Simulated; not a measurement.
We look at the strain energy of C, cell A over cell B. The value is E(A) − E(B), in meV per atom.

A: C (diamond stretched along a body diagonal of its cubic cell, which is the c axis here; R-3m), 24 atoms in the cell, strained: lattice held at the given values, k-point mesh 7×7×5 on the run's own vectors.
```
CELL_PARAMETERS angstrom
      5.01048     0.00000     0.00000
     -2.50524     4.33921     0.00000
      0.00000     0.00000     6.78414
ATOMIC_POSITIONS crystal
  C  0.83333 0.16667 0.33140
  C  0.00000 0.00000 0.25193
  C  0.83333 0.66667 0.33140
  C  0.33333 0.16667 0.58526
  C  0.00000 0.00000 0.99807
  C  0.83333 0.16667 0.58526
  C  0.33333 0.16667 0.33140
  C  0.83333 0.66667 0.58526
  C  0.16667 0.83333 0.66474
  C  0.33333 0.66667 0.58526
  C  0.16667 0.33333 0.66474
  C  0.66667 0.83333 0.91860
  C  0.33333 0.66667 0.33140
  C  0.16667 0.83333 0.91860
  C  0.66667 0.83333 0.66474
  C  0.16667 0.33333 0.91860
  C  0.50000 0.50000 0.99807
  C  0.66667 0.33333 0.91860
  C  0.50000 0.00000 0.99807
  C  0.00000 0.50000 0.25193
  C  0.66667 0.33333 0.66474
  C  0.50000 0.50000 0.25193
  C  0.00000 0.50000 0.99807
  C  0.50000 0.00000 0.25193
```

B: C (diamond, Fd-3m), 8 atoms in the cell, strained: lattice held at the given values, k-point mesh 8×8×8 on the run's own vectors.
```
CELL_PARAMETERS angstrom
      3.56075     0.00000     0.00000
      0.00000     3.56075     0.00000
      0.00000     0.00000     3.56075
ATOMIC_POSITIONS crystal
  C  0.50000 0.00000 0.50000
  C  0.25000 0.25000 0.25000
  C  0.50000 0.50000 0.00000
  C  0.25000 0.75000 0.75000
  C  0.00000 0.00000 0.00000
  C  0.75000 0.25000 0.75000
  C  0.00000 0.50000 0.50000
  C  0.75000 0.75000 0.25000
```

Computed with an electronic-structure code (plane waves, PAW), the program's default PAW set, cutoff 420 eV, 500 eV for r2SCAN. The structures are at rest with PBE, within the held lattices; other levels are single points on them. HSE06 runs on coarser k-point meshes, mended by the PBE difference between the two meshes. Neutral cells; Fermi-Dirac smearing of at most 0.05 eV in the solids, energies taken to zero width. The lattices are those relaxed with PBE or held as stated, so at other levels the solids can be strained, which adds to the spread. Larger cells are relaxed from a start prepared with the learned potential CHGNet till forces fall under 0.03 eV/Å, which some starts already meet. A dispersion term (D3(BJ), or D4 for r2SCAN) was computed beside these levels and is taken off wherever the name lacks it. The PAW files were made for PBE and serve at the other functionals too. Space groups of crystals are read within 0.01 Å. Nuclei at rest; no vibrational terms. Cells are local rest points, mostly with their start's symmetry. No phonons were computed, so the higher form may be unstable once its symmetry is let go.

Problem. Give the value at the level HSE06.

Solution. 189 meV/atom for A less B, so C (diamond, Fd-3m) (B) lies lower.

Problem. What do the other levels give, and how wide is the spread?

Solution. 
```
Level   value (meV/atom)  less HSE06
------  ----------------  ----------
PBE                  153         -36
r2SCAN               168         -21
```

The levels shown span 36 meV/atom, from PBE (153) to HSE06 (189).

The program is a first-principles code.
